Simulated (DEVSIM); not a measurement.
Device: abrupt GaP p-n junction, at 300 K.

| layer (left to right) | material | thickness (μm) | Nd (cm⁻³) | Na (cm⁻³) | τn (s) | τp (s) |
|---|---|---|---|---|---|---|
| 1 | GaP | 54.0 | - | 3.6e15 | 1e-6 | 1e-6 |
| 2 | GaP | 4.50 | 1.7e16 | - | 1e-6 | 1e-6 |

Left contact: ohmic. Right contact: ohmic. Voltage is applied to the left contact. Recombination: SRH at mid-gap, radiative. Mobility is μmin + (μ − μmin)/(1 + (N/Nref)^α).

This is a model device: material constants are rounded textbook-type values typed into the input, and sizes, dopings and lifetimes were drawn at random. Values at 300 K.

```csv
parameter,GaP
gap (eV),2.26
affinity (eV),3.8
permittivity,11.1
Nc (cm⁻³),1.8e19
Nv (cm⁻³),1.9e19
μn (cm²/Vs),250
μp (cm²/Vs),150
"μn,min",10
"μp,min",10
"Nref,n",4.4e18
"Nref,p",1e18
αn,0.8
αp,0.85
B (cm³/s),1e-13
```

DEVSIM, 1D drift-diffusion, Boltzmann statistics, complete ionisation; no tunnelling, impact ionisation, image-force lowering or self-heating.

Tabulate band edges, carrier densities and field at zero bias.

Energies count from the Fermi level of the right contact; mesh points crowd at the junctions.

| x (μm) | Ec (eV) | Ev (eV) | n (cm⁻³) | p (cm⁻³) | field (V/cm) |
|---|---|---|---|---|---|
| 0.000 | 2.038 | -0.222 | < 1e2 | 3.6e15 | ≈ 0 |
| 0.04257 | 2.038 | -0.222 | < 1e2 | 3.6e15 | ≈ 0 |
| 0.1606 | 2.038 | -0.222 | < 1e2 | 3.6e15 | ≈ 0 |
| 0.4877 | 2.038 | -0.222 | < 1e2 | 3.6e15 | ≈ 0 |
| 1.942 | 2.038 | -0.222 | < 1e2 | 3.6e15 | ≈ 0 |
| 5.426 | 2.038 | -0.222 | < 1e2 | 3.6e15 | ≈ 0 |
| 15.08 | 2.038 | -0.222 | < 1e2 | 3.6e15 | ≈ 0 |
| 41.05 | 2.038 | -0.222 | < 1e2 | 3.6e15 | ≈ 0 |
| 49.35 | 2.038 | -0.222 | < 1e2 | 3.6e15 | ≈ 0 |
| 52.27 | 2.038 | -0.222 | < 1e2 | 3.6e15 | ≈ 0 |
| 53.39 | 1.982 | -0.278 | < 1e2 | 4.1e14 | -6300 |
| 53.86 | 1.053 | -1.207 | < 1e2 | < 1e2 | -34000 |
| 53.96 | 0.666 | -1.594 | 1.2e8 | < 1e2 | -40000 |
| 54.00 | 0.513 | -1.747 | 4.4e10 | < 1e2 | -41000 |
| 54.08 | 0.285 | -1.976 | 3.0e14 | < 1e2 | -21000 |
| 54.25 | 0.181 | -2.079 | 1.7e16 | < 1e2 | -230 |
| 54.73 | 0.180 | -2.080 | 1.7e16 | < 1e2 | ≈ 0 |
| 56.04 | 0.180 | -2.080 | 1.7e16 | < 1e2 | ≈ 0 |
| 57.85 | 0.180 | -2.080 | 1.7e16 | < 1e2 | ≈ 0 |
| 58.28 | 0.180 | -2.080 | 1.7e16 | < 1e2 | ≈ 0 |
| 58.43 | 0.180 | -2.080 | 1.7e16 | < 1e2 | ≈ 0 |
| 58.50 | 0.180 | -2.080 | 1.7e16 | < 1e2 | ≈ 0 |
